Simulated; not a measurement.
Consider a 32-atom cell of Cd(Se,Te) started in the zinc blende structure, site fractions Se 0.625, Te 0.375, short-range order -0.02 among the nearest mixed sites (0 is random, a negative value favours unlike neighbours), space group P1 at the end. Its start:…

```yaml
crystal:
  lattice:
    - [-6.36537, 6.36559, 6.36524]
    - [6.36585, -6.36556, 6.36569]
    - [6.36511, 6.36531, -6.36520]
  atoms:
    - { symbol: Cd, position: [0.00065, 0.26534, 0.74972] }
    - { symbol: Cd, position: [0.99906, 0.49902, 0.50014] }
    - { symbol: Cd, position: [0.98702, 0.73656, 0.25021] }
    - { symbol: Cd, position: [0.25070, 0.98664, 0.74991] }
    - { symbol: Cd, position: [0.99895, 0.99902, 0.99982] }
    - { symbol: Cd, position: [0.24929, 0.26342, 0.51445] }
    - { symbol: Cd, position: [0.25096, 0.51560, 0.25034] }
    - { symbol: Cd, position: [0.48636, 0.73625, 0.73569] }
    - { symbol: Cd, position: [0.26338, 0.74865, 0.99971] }
    - { symbol: Cd, position: [0.51351, 0.99895, 0.49981] }
    - { symbol: Cd, position: [0.51540, 0.25129, 0.26434] }
    - { symbol: Cd, position: [0.73674, 0.48635, 0.73537] }
    - { symbol: Cd, position: [0.49912, 0.51374, 0.00019] }
    - { symbol: Cd, position: [0.73465, 0.73472, 0.48550] }
    - { symbol: Cd, position: [0.75068, 0.00095, 0.26443] }
    - { symbol: Cd, position: [0.76341, 0.26322, 0.00038] }
    - { symbol: Se, position: [0.25010, 0.50071, 0.99994] }
    - { symbol: Se, position: [0.24605, 0.73808, 0.74573] }
    - { symbol: Te, position: [0.25347, 0.99989, 0.49636] }
    - { symbol: Te, position: [0.50407, 0.25753, 0.00391] }
    - { symbol: Te, position: [0.25802, 0.26174, 0.25815] }
    - { symbol: Se, position: [0.50369, 0.50396, 0.75369] }
    - { symbol: Se, position: [0.49978, 0.74977, 0.49960] }
    - { symbol: Te, position: [0.73858, 0.99655, 0.99994] }
    - { symbol: Se, position: [0.50050, 0.99618, 0.25027] }
    - { symbol: Se, position: [0.75003, 0.24995, 0.74594] }
    - { symbol: Se, position: [0.75756, 0.50362, 0.50369] }
    - { symbol: Te, position: [0.99972, 0.73830, 0.99621] }
    - { symbol: Se, position: [0.74589, 0.74974, 0.24991] }
    - { symbol: Te, position: [0.99246, 0.99991, 0.73834] }
    - { symbol: Se, position: [0.99612, 0.25420, 0.50037] }
    - { symbol: Se, position: [0.00407, 0.50016, 0.25796] }
```

The mixing enthalpy is taken against the end members in the zinc blende type (which need not be the stable form of CdSe), relaxed in the same cell and mesh.

All values below come from PBE (plane waves to 420 eV, PAW). Spin–orbit coupling is left out; with elements this heavy it can move edges by tenths of an eV. Its k-point mesh 3×3×3, Fermi–Dirac width 0.01 eV.

```csv
end member,weight,volume per atom (Å³),PBE gap (eV)
CdSe,0.625,29.73,0.49
CdTe,0.375,36.26,0.58
```

Task: Predict the alloy's volume, bond lengths, mixing enthalpy and gap.

Result: 
```
Item                                                                                                    Value
----------------------------------------------------------  -------------------------------------------------
volume per atom                                                                                      32.04 Å³
Cd–Se bonds (within 1.22 times the sum of covalent radii)        2.699 Å on average, from 2.679 to 2.719 (40)
Cd–Te bonds (within 1.22 times the sum of covalent radii)        2.843 Å on average, from 2.821 to 2.865 (24)
mixing enthalpy per site of the mixed sublattice                                                       18 meV
departure of the mean lattice parameter from Vegard's line  under 0.15 %, inside the noise of the relaxations
PBE gap over the mesh and listed points off it                                                        0.40 eV
gap bowing from this cell (PBE)                                                                        0.5 eV
```
